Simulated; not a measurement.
# InAs: 5 layers

The parent structure is InAs in the zinc blende structure (space group F-43m, No. 216; a = 6.1863 Å). Axes: x, y, z lie along the cube axes.

The change: a free-standing slab of 5 layers (10 atoms, 2 a layer) is cut normal to [110], with 15 Å of vacuum and the in-plane cell held at bulk.

Computed with PBE, spin-orbit coupling left out. k-mesh 8×6×1 (Γ-centred); smearing 0.05 eV (Fermi–Dirac), for the changed cell.

| quantity | base | changed | shift |
|---|---|---|---|
| layer's space group (with vacuum) | – | Pmm2 (No. 25) | – |
| shortest interatomic distance | 2.679 Å | 2.645 Å | -0.0333 Å |
| band gap | zero | 0.58 eV | – |
| gap character | – | direct at Γ | – |
| valence-band top at Γ (three highest levels, from the VBM) | – | 0.00, -0.28, -0.43 eV | – |
| excess energy per area of both faces (slab less bulk energy over the cell's area: twice a surface energy) (uncertain by up to 0.06 J/m²) | – | 0.90 J/m² | – |
| thickness between the outermost nuclei | – | 9.25 Å | – |
| change of the spacing d12 from its bulk value of 2.187 Å | – | -6.9 % | – |
| change of the spacing d23 from its bulk value of 2.187 Å | – | +1.6 % | – |

Final structure:

```yaml
crystal:
  lattice:
    - [4.37439, 0.00000, 0.00000]
    - [0.00000, 6.18632, 0.00000]
    - [0.00000, 0.00000, 23.74878]
  atoms:
    - { symbol: As, position: [0.75000, 0.51285, 0.30530] }
    - { symbol: In, position: [0.25000, 0.30209, 0.33608] }
    - { symbol: As, position: [0.25000, 0.97670, 0.40835] }
    - { symbol: In, position: [0.75000, 0.72484, 0.40442] }
    - { symbol: As, position: [0.75000, 0.48578, 0.50000] }
    - { symbol: In, position: [0.25000, 0.23125, 0.50000] }
    - { symbol: As, position: [0.25000, 0.97670, 0.59165] }
    - { symbol: In, position: [0.75000, 0.72484, 0.59558] }
    - { symbol: As, position: [0.75000, 0.51285, 0.69470] }
    - { symbol: In, position: [0.25000, 0.30209, 0.66392] }
```

The excess energy carries the mismatch between the slab's and the bulk's meshes. No phonon test of stability was made. All final runs are without spin polarisation. The zero or small gap of InAs can change with the level of theory. Labels are those of the standard path for the cell's own space group.
